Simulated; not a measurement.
Step 1 of the relaxation of Ag interstitial in monoclinic ZrO2, charge +1: positions (Å) and forces (eV/Å). These are PBE, PAW (plane waves to 420 eV) values and carry that method's errors. 2×2×2 shifted k-points, no spin polarisation. The relaxation began from host sites, with small random moves. Other starts of this defect can end lower.

```
97
Lattice="10.3787 0.0000 -0.0063 0.0000 10.4835 0.0000 -1.8006 0.0000 10.6059" Properties=species:S:1:pos:R:3:forces:R:3 pbc="T T T"
Zr     1.2778     0.2728     1.0919    2.6054   -0.6560   -4.3414
Zr     0.8167     2.4326     3.8001    0.7789    1.9933    0.0096
Zr     3.5008     2.8574     1.5310   -0.0081    0.3812   -0.1819
Zr     3.0535     5.0152     4.1813   -0.1736    0.3500    0.2219
O     -0.3764     0.9115     4.5381   -1.9255    3.7438    5.2958
O     -0.0067     1.6584     1.8466   -0.2327    2.2972   -0.8015
O      1.4657     3.8879     5.1694   -0.0499    0.1500   -0.0669
O      1.9078     3.9701     2.5130   -0.0380   -0.3149    0.1932
O      2.3266     1.2777     2.7468    0.5627    0.3548    0.3054
O      2.8313     1.3537     0.1286    0.3821    0.1486    0.1166
O      4.2665     3.5394     3.4479    0.2177   -0.3748   -0.1283
O      4.7091     4.3291     0.7953    0.0563   -0.0466    0.0903
Zr     0.2862     0.2491     6.4038    1.6671   -0.2768    1.7020
Zr    -0.1165     2.3873     9.0660    0.4223    0.6463   -0.1493
Zr     2.5988     2.8513     6.8471    0.0911    0.1618    0.2588
Zr     2.1466     5.0069     9.4970    0.0414    0.1771   -0.3364
O     -1.2697     0.9207     9.8165   -0.8246   -0.3621   -0.0583
O     -0.8818     1.7176     7.1556   -0.1938   -0.0603   -0.1137
O      0.5539     3.8923    10.4723    0.0294   -0.0247    0.1480
O      1.0122     3.9757     7.8235    0.0414   -0.1131   -0.0390
O      1.4830     1.2742     8.0767   -0.1743   -0.0056   -0.0034
O      1.8859     1.3835     5.4081    0.3425   -0.4613   -0.0908
O      3.3686     3.5248     8.7408   -0.0893    0.0919    0.1080
O      3.8090     4.3270     6.0940    0.1378    0.1264   -0.0769
Zr     1.2355     5.4775     1.1118   -0.4553    0.3615    0.0105
Zr     0.7967     7.6904     3.7818    1.0316   -3.0926    0.1237
Zr     3.4936     8.0975     1.5417    0.1273   -0.3617   -0.2007
Zr     3.0620    10.3058     4.1604    0.1475   -0.8408    0.7292
O     -0.4203     6.1550     4.5045   -0.1344    0.1304   -0.0540
O     -0.0199     6.9753     1.8926    0.6538   -0.3999   -0.2634
O      1.4268     9.1274     5.1242    0.4056    0.8792    0.5128
O      1.8719     9.2522     2.5276    0.6675   -0.3209   -0.1913
O      2.3796     6.5117     2.7866   -0.1570    0.3818   -0.1232
O      2.8294     6.5939     0.1342   -0.0563   -0.0127    0.0360
O      4.2587     8.7702     3.4442   -0.1692    0.3496    0.0163
O      4.7221     9.5664     0.7960    0.0821    0.1821    0.1030
Zr     0.3482     5.4730     6.4217   -0.1169    0.2585   -0.0701
Zr    -0.1022     7.6368     9.0725   -0.0126   -0.2052   -0.0958
Zr     2.6006     8.0999     6.8412   -0.0594   -0.2219    0.0713
Zr     2.1407    10.2607     9.4891    0.2701   -0.2429   -0.3035
O     -1.3345     6.1520     9.8041    0.1717    0.0599    0.1375
O     -0.8824     6.9496     7.1516   -0.1407    0.2114    0.0969
O      0.5689     9.1400    10.4795   -0.0062    0.1218    0.1513
O      1.0062     9.2018     7.8219   -0.0042    0.2218   -0.1682
O      1.4751     6.5257     8.0818   -0.0073   -0.0795    0.0922
O      1.9179     6.5897     5.4297    0.1337    0.0799    0.0728
O      3.3744     8.7686     8.7460   -0.2539    0.2488    0.0034
O      3.8143     9.5737     6.0863   -0.0973    0.2413   -0.2360
Zr     6.4285     0.2314     1.1181   -0.1237   -0.3411   -0.8714
Zr     5.9842     2.3858     3.7549   -0.3087    0.5848    0.1532
Zr     8.6550     2.8235     1.5756    0.0672    1.3700   -1.1405
Zr     8.2341     5.0156     4.1757    0.2732    0.3622    0.5398
O      4.7595     0.9130     4.5133    0.0682    0.1864   -0.2555
O      5.2118     1.7026     1.8580    0.0805    0.0373    0.1941
O      6.6462     3.8978     5.1613   -0.0271   -0.1410   -0.0710
O      7.1008     3.9594     2.5117   -0.0664   -0.2104    0.1921
O      7.5872     1.2198     2.7868   -0.2192    0.6551    0.0931
O      8.0139     1.4055     0.1308    0.0130   -0.6880    0.1958
O      9.4316     3.5178     3.4931    0.4037   -0.7117   -0.3511
O      9.9054     4.3317     0.7977   -0.2047   -0.4423    0.3237
Zr     5.5334     0.2361     6.4072   -0.4798   -0.1660    0.6986
Zr     5.0852     2.3841     9.0671   -0.1094    0.4123   -0.0235
Zr     7.7822     2.8584     6.8358   -0.0612    0.6002    0.2656
Zr     7.3323     5.0056     9.4820   -0.0952    0.1830    0.3263
O      3.8628     0.9162     9.8009   -0.0332   -0.2012    0.3123
O      4.3128     1.7125     7.1647    0.0302   -0.1912   -0.2806
O      5.7439     3.9012    10.4719   -0.0338    0.0499    0.2146
O      6.2047     3.9608     7.8257   -0.0289    0.0698   -0.2161
O      6.6576     1.2790     8.0798    0.2454   -0.1143   -0.0739
O      7.1131     1.3544     5.4280    0.2768   -0.2989   -0.3358
O      8.5494     3.5373     8.7449    0.1979   -0.2841   -0.1545
O      9.0066     4.3375     6.0854   -0.1599   -0.1714    0.0913
Zr     6.4277     5.4638     1.1133    0.1673    0.2983   -0.6342
Zr     5.9861     7.6271     3.7569   -0.4429   -0.2143    0.0849
Zr     8.6578     8.0992     1.5844   -0.1334   -1.4842   -2.4665
Zr     8.2105    10.2823     4.2299   -4.5542   -0.5441    2.3210
O      4.7571     6.1604     4.5034    0.1924    0.0737   -0.0332
O      5.2068     6.9596     1.8549    0.0965   -0.0130    0.0477
O      6.6463     9.1436     5.1726    0.2644    0.0672   -0.1760
O      7.1553     9.2029     2.4906   -0.5582    0.3197    0.9526
O      7.5720     6.5227     2.7799   -0.1821   -0.0186    0.0854
O      8.0129     6.5940     0.1197   -0.1445    0.0030    0.2543
O      9.4932     8.7589     3.3951   -3.0058   -4.0843    2.1324
O      9.9073     9.5372     0.7406    0.2820    0.2613   -0.4225
Zr     5.5372     5.4745     6.4072   -0.2409   -0.0911    0.2861
Zr     5.0803     7.6318     9.0553    0.0362   -0.0953    0.3298
Zr     7.7843     8.0932     6.8439    0.0247   -0.5269    0.3857
Zr     7.3424    10.2560     9.4928   -0.1691   -0.3099   -0.0626
O      3.8545     6.1528     9.8012   -0.0080   -0.1203    0.2070
O      4.3079     6.9491     7.1642    0.0539   -0.0460   -0.1786
O      5.7426     9.1404    10.4717    0.0921    0.3473    0.0242
O      6.2039     9.2151     7.8254    0.1092    0.0557   -0.1765
O      6.6721     6.5104     8.0793    0.0050    0.1568   -0.2233
O      7.1181     6.5891     5.4367   -0.0254    0.1488   -0.1756
O      8.5572     8.7796     8.7496   -0.0402    0.1343   -0.3126
O      9.0534     9.5598     6.0569   -0.6296   -0.1611   -0.2562
Ag    -0.1534    -0.0555     2.9766    3.4193   -0.5824   -4.3326
```

The cell's energy here lies 3.93 eV above the relaxed end, reached after 7 steps.
